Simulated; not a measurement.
The reference is PbTiO$_{3}$ (space group P4mm, No. 99; a = 3.839 Å, c = 4.781 Å).

(Cell as relaxed with PBE.)

Levels (PAW): PBE (420 eV, spin-orbit coupling left out); PBEsol (420 eV, no spin-orbit coupling).

Each level relaxes its own structure.

| quantity | PBE | PBEsol |
|---|---|---|
| volume per atom | 14.09 Å³ | 12.70 Å³ |
| lattice parameter a | 3.839 Å | 3.860 Å |
| lattice parameter c | 4.781 Å | 4.260 Å |
| band gap | 1.97 eV | 1.70 eV |
| gap character | indirect, X → Z | indirect, X → Z |

PBE's volume per atom lies 11.0 % above PBEsol's; PBE's lattice parameter a lies 0.021 Å below PBEsol's (0.6 %); PBE's lattice parameter c lies 0.521 Å above PBEsol's (12.2 %); PBE's band gap lies 0.27 eV above PBEsol's; the two agree on the gap character. The two levels end in clearly different cell shapes: PBE stretches the cell along c, its known super-tetragonal overestimate for PbTiO$_{3}$, which may drive these differences. Neither level is exact; PBEsol is the comparison here, not a measurement.

With Pb present, leaving out spin-orbit coupling can change the band edges. No phonon test of stability was made. All final runs are without spin polarisation.
